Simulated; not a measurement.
The starting structures come from a database of crystals and need not be the phases stable at ambient conditions.

Tunnelling through a barrier is set by its complex band structure: the current falls as exp(−2κd) with the smallest κ.

Data:

```
PtS
1.0
    3.49446     0.00000     0.00000
    0.00000     6.11629     0.00000
    0.00000     0.00000     3.49446
Pt S
2 2
Direct
  0.00000   0.50000   0.50000
  0.50000   0.00000   0.00000
  0.00000   0.25000   0.00000
  0.00000   0.75000   0.00000
```

Space group of this cell: P4_2/mmc. The cell is taken as given.

Transport runs along the normal of the first two printed cell vectors, the (100) plane of the conventional cell.

No gap correction and no spin-orbit coupling; mid-gap values are interpolated between computed energies.

### Question
State the band gap and the smallest decay constant κ at mid-gap according to the program with r2SCAN.

### Answer
Gap 0.78 eV on a 10×6×10 mesh; κ = 0.108 1/Å, at (0.500, 0.000) of the in-plane reciprocal vectors. At the zone centre, at the nearest computed energy, the slowest state has κ = 0.19 1/Å.
